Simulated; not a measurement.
# By hand: energy of configuration A over configuration B

Consider the energy of configuration A over configuration B. The value is E(A) − E(B).

A: a layer of C (graphite, P6₃/mmc), 33 atoms, hexagonal cell of 9.86 Å (84.2 Å²), symmetry P6mm within 0.02 Å, 2.5 Å thick under 15 Å of vacuum, in-plane vectors held at the crystal's; planes from bottom to top: C32 | Cu, its two faces unlike (dipole correction applied); added, foreign or displaced atoms, above the top plane: Cu with no bond to the solid, its nearest contact Cu···C 2.88 Å; spin state with PBE: net moment 1.0 μB a cell.

B: a layer of C (graphite, P6₃/mmc), 33 atoms, hexagonal cell of 9.86 Å (84.2 Å²), symmetry P3m1 within 0.02 Å, 2.3 Å thick under 16 Å of vacuum, in-plane vectors held at the crystal's; planes from bottom to top: C32 | Cu; added, foreign or displaced atoms, above the top plane: Cu bound to 1 C at 2.12 Å; spin state with PBE: net moment 0.7 μB a cell.

The program with PAW potentials; structures come from PBE+D3(BJ) relaxations, nuclei static, no net charge. The program runs with its default PAW set. Other levels take these structures. The lattices are those relaxed with PBE+D3(BJ), so at other levels the solids can be strained, which adds to the spread. Larger cells are relaxed from a start prepared with the learned potential CHGNet, on a coarser mesh till forces fall under 0.03 eV/Å, which some starts already meet. A dispersion term (D3(BJ), or D4 for r2SCAN) was computed beside these levels and is taken off wherever the name lacks it. No search over spin orders was made beyond those shown. Cell A has symmetry P6mm within 0.02 Å and got no random move, so less symmetric positions, which may lie lower, weren't tried. Cell B has symmetry P3m1 within 0.02 Å and got no random move, so less symmetric positions, which may lie lower, weren't tried.

Total energies of the cells in eV, at zero smearing width. They compare only within one column; the weights balance every element.

```json
[
 {"cell": "A: C(0001) layer with Cu", "atoms": "33", "weight": "+1", "PBE": "-14651.77505", "LDA": "-14326.05054"},
 {"cell": "B: C(0001) layer with Cu", "atoms": "33", "weight": "−1", "PBE": "-14652.02769", "LDA": "-14326.48790"}
]
```

PBE: (-14651.77505) − (-14652.02769) = 0.253 eV.

LDA: (-14326.05054) − (-14326.48790) = 0.437 eV.

What follows from the PBE value: With equal degeneracies and no entropy terms, the ratio of A to B in equilibrium is exp(−ΔE/k_BT) with ΔE = 0.253 eV: 5.6×10^-5 at 300 K and 0.053 at 1000 K.
